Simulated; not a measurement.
Consider the energy of the reaction as written. Reaction: cell B → cell A + 1/2 H2 (gas). Negative: the products are lower in energy.

Cell A: a slab of Al2O3 (corundum, R-3c) cut along (0001), 91 atoms, hexagonal cell of 9.56 Å (79.1 Å²), symmetry P1 within 0.02 Å, 8.5 Å thick under 17 Å of vacuum, in-plane vectors held at the crystal's; planes from bottom to top: Al4O12 | Al8 | O12 | Al4 × 2 | O12 | Al8 | H5O12 | H6 | CH3, its two faces unlike (dipole correction applied); added, foreign or displaced atoms, above the top plane and within the planes: four times Al bound to 3 O at 1.70 Å; six times H bound to 1 O at 0.97 Å; two times H bound to 1 O at 0.96 Å; three times H bound to 1 O at 0.98 Å; CH3 bound through C to 1 O at 1.41 Å; spin state with PBE: run without spin, k-point mesh 3×3×1.
```xyz
91
Lattice="9.5596 0.0000 0.0000 -4.7798 8.2788 0.0000 0.0000 0.0000 25.2207" Properties=species:S:1:pos:R:3 pbc="T T T"
Al    -0.0868     2.7300    14.4969
Al    -0.0530     2.7765     8.7397
Al    -0.0533     0.0160     9.7335
Al    -0.0482     2.7764    11.8954
Al    -0.0523     0.0200    12.3593
Al     2.3354     1.3953    10.0016
Al     2.3492     1.4019    14.1783
O      3.8358     1.5269    15.4079
O      1.5374     2.6995    15.3444
O      1.6562     0.0545    15.3937
O      0.8283     1.3288     8.8488
O      3.1473     0.1246     8.8478
O      3.0313     2.7329     8.8427
O     -1.5326     2.7712    13.2064
O      1.4373     0.0125    11.0144
O      0.6903     1.4865    13.2295
O     -0.7929     1.3059    11.0195
O      0.6820     4.0343    13.2068
O      1.5896     2.8664    11.0103
Al    -2.4120     6.9111    14.5005
Al    -2.4448     6.9157     8.7420
Al    -2.4437     4.1554     9.7267
Al    -2.4476     6.9142    11.8977
Al    -2.4408     4.1563    12.3493
Al    -0.0549     5.5348    10.0034
Al    -0.0554     5.4924    14.1491
O      1.4525     5.5565    15.3723
O     -0.8431     6.7013    15.4005
O     -0.8074     4.1668    15.3523
O     -1.5596     5.4699     8.8473
O      0.7576     4.2653     8.8461
O      0.6410     6.8741     8.8507
O     -3.9114     6.9286    13.2108
O     -0.9547     4.1488    11.0096
O     -1.7020     5.6319    13.2075
O     -3.1844     5.4476    11.0092
O     -1.7032     8.2023    13.2372
O     -0.8043     7.0110    11.0188
Al     4.6962     2.8197    14.4624
Al     4.7256     2.7764     8.7292
Al     4.7248     0.0175     9.7319
Al     4.7245     2.7763    11.8792
Al     4.7186     0.0121    12.3563
Al     7.1160     1.3965    10.0015
Al     7.0986     1.4027    14.1145
O      8.5532     1.4045    15.3842
O      6.3190     2.7077    15.3105
O      6.2952     0.0270    15.3799
O      5.6081     1.3297     8.8476
O      7.9266     0.1250     8.8498
O      7.8119     2.7329     8.8458
O      3.2456     2.7894    13.2171
O      6.2121     0.0126    11.0134
O      5.4588     1.4977    13.2076
O      3.9819     1.3064    11.0151
O      5.4614     4.0597    13.1987
O      6.3682     2.8682    11.0092
Al     2.3098     6.8780    14.4583
Al     2.3349     6.9165     8.7316
Al     2.3367     4.1545     9.7269
Al     2.3363     6.9159    11.8799
Al     2.3327     4.1557    12.3524
Al     4.7261     5.5356     9.9985
Al     4.7516     5.5653    14.1262
O      6.2183     5.6008    15.3779
O      3.9255     6.8911    15.3395
O      4.0115     4.2603    15.3747
O      3.2181     5.4703     8.8449
O      5.5375     4.2643     8.8421
O      5.4200     6.8746     8.8463
O      0.8526     6.9085    13.2167
O      3.8235     4.1503    11.0049
O      3.0903     5.6373    13.2008
O      1.5944     5.4455    11.0139
O      3.0595     8.1878    13.2170
O      3.9795     7.0099    11.0128
H      4.4690     0.7891    15.4373
H      1.6299     2.4230    16.2643
H      1.9684     4.7238    15.3990
H     -0.1728     7.3651    15.6280
H     -0.4288     4.4478    16.1971
H     -0.5481     0.5356    15.3611
H      6.4291     2.4569    16.2339
H      1.9887     8.4642    16.2114
H     -2.8053     4.7787    15.4043
H      3.9361     6.5145    16.2284
H      4.5244     4.3949    16.1852
C     -3.1220     8.3697    16.8076
H     -2.2024     8.8353    17.1967
H      0.7829     0.6577    17.1713
H     -3.1884     7.3468    17.2049
```

Cell B: a slab of Al2O3 (corundum, R-3c) cut along (0001), 92 atoms, hexagonal cell of 9.56 Å (79.1 Å²), symmetry P1 within 0.02 Å, 10.3 Å thick under 16 Å of vacuum, in-plane vectors held at the crystal's; planes from bottom to top: Al4O12 | Al8 | O12 | Al8 | O12 | Al8 | H7O12 | H5 | CH2 | H, its two faces unlike (dipole correction applied); added, foreign or displaced atoms, above the top plane and within the planes: four times Al bound to 3 O at 1.70 Å; three times H bound to 1 O at 0.98 Å; nine times H bound to 1 O at 0.97 Å; CH3 with no bond to the solid, lying above a surface OH whose H points to its C; spin state with PBE: net moment 1.0 μB a cell, k-point mesh 3×3×1.
```
CELL_PARAMETERS angstrom
      9.55957     0.00000     0.00000
     -4.77978     8.27883     0.00000
      0.00000     0.00000    26.48356
ATOMIC_POSITIONS crystal
  Al 0.16211 0.33485 0.54899
  Al 0.15632 0.32618 0.33123
  Al 0.98960 0.99302 0.36827
  Al 0.15610 0.32626 0.45040
  Al 0.98976 0.99296 0.46725
  Al 0.32294 0.15963 0.37852
  Al 0.31810 0.15622 0.53417
  O  0.47263 0.15652 0.58017
  O  0.31006 0.30098 0.58143
  O  0.14847 0.98783 0.58097
  O  0.16146 0.15140 0.33499
  O  0.33091 0.00595 0.33491
  O  0.47654 0.32122 0.33490
  O  0.00400 0.33007 0.50034
  O  0.14467 0.99209 0.41680
  O  0.15524 0.17160 0.49958
  O  0.99034 0.14950 0.41667
  O  0.31372 0.48301 0.50014
  O  0.33341 0.33772 0.41668
  Al 0.15412 0.82164 0.54668
  Al 0.15635 0.82628 0.33027
  Al 0.98970 0.49282 0.36825
  Al 0.15662 0.82592 0.44933
  Al 0.99004 0.49343 0.46731
  Al 0.32317 0.65959 0.37847
  Al 0.33150 0.66480 0.53545
  O  0.49206 0.68074 0.58232
  O  0.32149 0.82267 0.58011
  O  0.18590 0.51047 0.58263
  O  0.16130 0.65165 0.33497
  O  0.33107 0.50611 0.33484
  O  0.47631 0.82125 0.33471
  O  0.99998 0.82322 0.50007
  O  0.14547 0.49257 0.41677
  O  0.15708 0.67156 0.50011
  O  0.99004 0.64861 0.41682
  O  0.30762 0.97840 0.49949
  O  0.33411 0.83738 0.41670
  Al 0.64660 0.31515 0.54732
  Al 0.65644 0.32654 0.33059
  Al 0.48981 0.99294 0.36813
  Al 0.65648 0.32589 0.44963
  Al 0.49008 0.99333 0.46725
  Al 0.82315 0.15971 0.37848
  Al 0.82819 0.16530 0.53608
  O  0.98877 0.17907 0.58287
  O  0.80825 0.31175 0.58226
  O  0.67441 0.00655 0.58060
  O  0.66143 0.15184 0.33485
  O  0.83127 0.00613 0.33485
  O  0.97657 0.32131 0.33487
  O  0.50030 0.32474 0.49937
  O  0.64559 0.99244 0.41635
  O  0.65731 0.17134 0.49913
  O  0.48975 0.14839 0.41665
  O  0.80920 0.47988 0.49979
  O  0.83413 0.33785 0.41666
  Al 0.66438 0.83386 0.54840
  Al 0.65627 0.82649 0.33098
  Al 0.48970 0.49313 0.36812
  Al 0.65627 0.82671 0.45000
  Al 0.48933 0.49251 0.46702
  Al 0.82291 0.65961 0.37845
  Al 0.81679 0.65439 0.53306
  O  0.98137 0.65182 0.58187
  O  0.81580 0.80181 0.58196
  O  0.65124 0.49014 0.58036
  O  0.66156 0.65178 0.33487
  O  0.83124 0.50624 0.33489
  O  0.97671 0.82125 0.33498
  O  0.50552 0.82997 0.49969
  O  0.64505 0.49214 0.41655
  O  0.65589 0.67162 0.49928
  O  0.49048 0.64931 0.41652
  O  0.81381 0.98283 0.50016
  O  0.83389 0.83769 0.41680
  H  0.47382 0.05454 0.58191
  H  0.42109 0.38039 0.58958
  H  0.20292 0.02168 0.61373
  H  0.50734 0.58877 0.58708
  H  0.31462 0.77760 0.61331
  H  0.09534 0.52654 0.58923
  H  0.01347 0.09272 0.58679
  H  0.89288 0.42446 0.58408
  H  0.72210 0.03495 0.61389
  H  0.96278 0.69061 0.61360
  H  0.92837 0.88876 0.58421
  H  0.69474 0.50892 0.61425
  C  0.27649 0.10397 0.69030
  H  0.38935 0.14076 0.67042
  H  0.21579 0.17352 0.68514
  H  0.23109 0.00655 0.71784
```

Reference: an isolated H2 molecule (singlet) in a box of 11 × 11 × 13 Å.

Computed with an electronic-structure code (plane waves, PAW), the program's default PAW set, cutoff 420 eV, 500 eV for r2SCAN. The structures are at rest with PBE+D3(BJ), within the held lattices; other levels are single points on them. HSE06 runs on coarser k-point meshes, mended by the PBE difference between the two meshes. Neutral cells; Fermi-Dirac smearing of at most 0.05 eV in the solids, energies taken to zero width. The lattices are those relaxed with PBE+D3(BJ), so at other levels the solids can be strained, which adds to the spread. Larger cells are relaxed from a start prepared with the learned potential CHGNet, on a coarser mesh till forces fall under 0.03 eV/Å, which some starts already meet. A dispersion term (D3(BJ), or D4 for r2SCAN) was computed beside these levels and is taken off wherever the name lacks it. The PAW files were made for PBE and serve at the other functionals too. Space groups of crystals are read within 0.01 Å. Static lattices, no vibrational contributions. No structure search was made; lower ones may exist. No search over spin orders was made beyond those shown. Values are for these cell sizes.

Give the value at the level HSE06.

-1.16 eV, for cell B → cell A + 1/2 H2 (gas).

How does the value move with the functional?


```csv
Functional,value (eV),less HSE06
PBE,-1.17,-0.01
PBE+D3(BJ),-1.18,-0.02
r2SCAN,-1.08,0.08
r2SCAN+D4,-1.09,0.07
```

The levels shown span 0.10 eV, from PBE+D3(BJ) (-1.18) to r2SCAN (-1.08).

The program is a first-principles code.
